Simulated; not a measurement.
Input and output of a self-consistent single point for TiNbB2 (P1, 4 atoms in the cell) (unnamed code).

Method: LDA (PW92) with spin-orbit coupling, PAW files made with PBE (plane waves; the unnamed code).

```yaml
crystal:
  lattice:
    - [3.10046, 0.00000, 0.00000]
    - [0.00000, 1.64838, 4.33209]
    - [0.00000, -1.64838, 4.33209]
  atoms:
    - { symbol: Ti, position: [0.98345, 0.11614, 0.18380] }
    - { symbol: Nb, position: [0.51657, 0.82774, 0.86044] }
    - { symbol: B, position: [0.48673, 0.56809, 0.54915] }
    - { symbol: B, position: [0.01325, 0.48802, 0.40660] }
```

Reference input (self-consistent single point, DFT, LDA (PW92), plane waves, PAW files made with PBE): kpoints.mp_grid.grid = 7 7 7; hamiltonian.xc = lda; hamiltonian.pseudopotentials = {kind: paw} (an earlier, softer set of the program's PAW files); scf.occupations.method = gaussian; scf.occupations.width = 0.272 eV. This run's input differs from it in these lines:

Unnamed-code input:
```diff
@@ -18,3 +18,6 @@
     paw: { folder: ./paw }
-    kind: paw
+    kind: paw_fr
+magnetization:
+  noncollinear: true
+  spin_orbit: true
 scf:
```

Output, abridged:

```
SCF iter   1: F=—  HF=-7199.445892 eV  |F-HF|=—  |Δ(HF+E_count)|=         —  Δρ=1.10e-1  dr2=1.13e1  dr2_m=0.00e0 (ungated)  ethr=3.10e-3  |M|=0.00e0 ∫|m|=0.00e0 μB  |m|>n=0.0e0 m-floor=0.0e0 τ_xc=0.0e0  β_m=0.30  ⟨swp⟩=4.0  Hψ=29823  notcnv=0
all-band conjugate gradients solve this SCF's bands
preconditioner: auto → Kerker (q_TF=auto, 2.571 Å⁻¹)
spin=Noncollinear: Kerker preconditioning applied to the charge; magnetization (m_x, m_y, m_z) channels mix plain (no charge-response kernel on spin).
   [... lines left out ...]
SCF iter   9: F=—  HF=-7196.529940 eV  |F-HF|=—  |Δ(HF+E_count)|=   2.07e-6  Δρ=1.64e-5  dr2=2.43e-7  dr2_m=0.00e0 (ungated)  ethr=6.73e-8  |M|=0.00e0 ∫|m|=0.00e0 μB  |m|>n=0.0e0 m-floor=0.0e0 τ_xc=0.0e0  β_m=0.90  ⟨swp⟩=2.0  Hψ=7986  notcnv=0  defer=441
SCF iter  10: F=-7196.529940 eV  HF=-7196.529940 eV  |F-HF|=3.37e-9  |Δ(HF+E_count)|=   2.37e-8  Δρ=2.14e-6  dr2=3.75e-9  dr2_m=0.00e0 (ungated)  ethr=3.23e-10  |M|=0.00e0 ∫|m|=0.00e0 μB  |m|>n=0.0e0 m-floor=0.0e0 τ_xc=0.0e0  ⟨swp⟩=10.9  Hψ=28874  notcnv=0
SCF 1 converged in 10 iterations: F = -7196.529940 eV  dr2 = 3.75e-9
Magnetization: |M| = 0.0000 μB,  M = (+0.0000, +0.0000, +0.0000) μB
Absolute magnetization: 0.0000 μB (∫|m|)
  site 0: m = (+0.0000, +0.0000, +0.0000) μB, |m| = 0.0000 μB  (R = 0.93 Å)
  site 1: m = (+0.0000, +0.0000, +0.0000) μB, |m| = 0.0000 μB  (R = 0.95 Å)
  site 2: m = (+0.0000, +0.0000, +0.0000) μB, |m| = 0.0000 μB  (R = 0.73 Å)
  site 3: m = (+0.0000, +0.0000, +0.0000) μB, |m| = 0.0000 μB  (R = 0.73 Å)
Free energy (F): -7196.529940 eV
Internal energy: -7196.470160 eV  (E = F + TS)
E sigma→0 (E₀):  -7196.500050 eV
Entropy (-TS):   -0.059779 eV (-14.945 meV/atom)
Fermi energy:    15.305297 eV
--- Forces (eV/Å), atoms counted from 1 ---
  atom   1  Ti     0.69805557     1.56198427    -0.76394349
  atom   2  Nb    -0.75758912     0.98306529     1.57972223
   [... lines left out ...]
  atom   4  B     -0.55737188    -1.78371273    -0.44225353
--- Stress (GPa, compression-positive) ---
       -7.382708       0.213658       1.057114
        0.213658     -10.649082       0.195570
        1.057114       0.195569      -7.046871
  P = ⅓ Tr σ = -8.3596 GPa (-83.596 kbar)
  The stress holds the Pulay correction. Without it, at fixed plane waves, as pw.x and ABINIT print it: P = -8.4503 GPa
```

The run converged in 10 iterations. Against the reference run the pressure hardly changes (-8.35 to -8.36 GPa) and the largest force moves little (2.008 to 2.009 eV/Å).

The starting cell comes from a database of computed structures (which also holds hypothetical and non-ambient phases and stackings), without a prior relaxation at this level. Its atoms were displaced at random from the sites of space group no. 38. With a pressure of about -8 GPa the cell is away from its equilibrium volume at this level. Forces in this geometry exceed 1 eV/Å. The unnamed code's pressure includes its estimate of the finite-basis (Pulay) stress.

Cost on one core of a shared machine: roughly 2 min.
